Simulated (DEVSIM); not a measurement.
Device: Pd/ZrO2/p-GaAs capacitor, at 300 K.

Layer 1 from the left is ZrO2, thickness (nm) 2.80. Layer 2 from the left is GaAs, thickness (nm) 660, Na (cm⁻³) 9.4e17.

Metal gate on the left, work function 5.2 eV. Fixed charge at the semiconductor interface 9.3e10 cm⁻² (in units of +e); interface traps 3e11 cm⁻² eV⁻¹, uniform in energy, neutral level at 0.5 of the gap above the valence band.

The device is made up for the run: typed textbook-type constants, with dimensions and the other settings drawn at random. Values at 300 K.

ZrO2: gap (eV) 5.7, affinity (eV) 2.6, permittivity 25. GaAs: gap (eV) 1.424, affinity (eV) 4.07, permittivity 12.9, Nc (cm⁻³) 4.7e17, Nv (cm⁻³) 9e18.

Simulated with DEVSIM: 1D Poisson equation in equilibrium, Boltzmann statistics, complete ionisation; no quantum confinement or tunnelling. Metal contacts follow the ideal Schottky-Mott rule: no Fermi-level pinning, no interface dipoles.

Problem. What does the simulation give for the minimum of the low-frequency capacitance?

Solution. minimum of the low-frequency capacitance 0.302 μF/cm².
